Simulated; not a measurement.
**MoSe2 under a change: uniaxial stress, 2 GPa compression along z**

The parent structure is MoSe$_{2}$ in the 2H-MoS2 type structure (space group P6_3/mmc, No. 194; a = 3.305 Å, c = 13.096 Å; layered, stacked along the Cartesian z axis). Axes: x lies along a and z along c of the hexagonal cell.

It is then changed as follows: uniaxial stress, 2 GPa compression along z; all other stress components relax to zero.

Level of theory: r2SCAN+rVV10, PAW, cutoff 500 eV, scalar-relativistic without spin-orbit coupling. k-mesh 11×11×3 (Γ-centred); smearing 0.05 eV (Fermi–Dirac).

The volume per atom falls by 0.586 Å³, from 20.65 Å³ to 20.07 Å³ and the space group is still P6_3/mmc (No. 194). The shortest interatomic distance decreases by 0.004 bohr (4.776 bohr → 4.772 bohr) and the energy rises by 3.8 meV/atom. The band gap decreases by 0.17 eV to 0.81 eV and the gap character stays indirect, Γ → k = (0.182, 0.182, 0) in the run's primitive reciprocal basis. The smallest direct gap falls by 0.05 eV to 1.44 eV and the width of the top valence band goes up by 0.13 eV to 1.51 eV. The hole mass goes from 1.2 mₑ along c, 0.83 mₑ across (at Γ) to 1.5 mₑ along z, 0.63 mₑ across (at Γ) and the valence-band top at Γ (three highest levels, from the VBM) changes from 0.00, -0.98, -1.03 eV to 0.00, -0.77, -1.16 eV. The strain response (xx, yy, zz) comes out as (+0.20, +0.20, −3.23) % and the secant Young's modulus along z comes out as 62 GPa. The mean lateral Poisson ratio amounts to 0.06.

Effective masses come from finite differences of ±0.01 Å⁻¹. Beyond what the load breaks, stability against distortions was not tested.
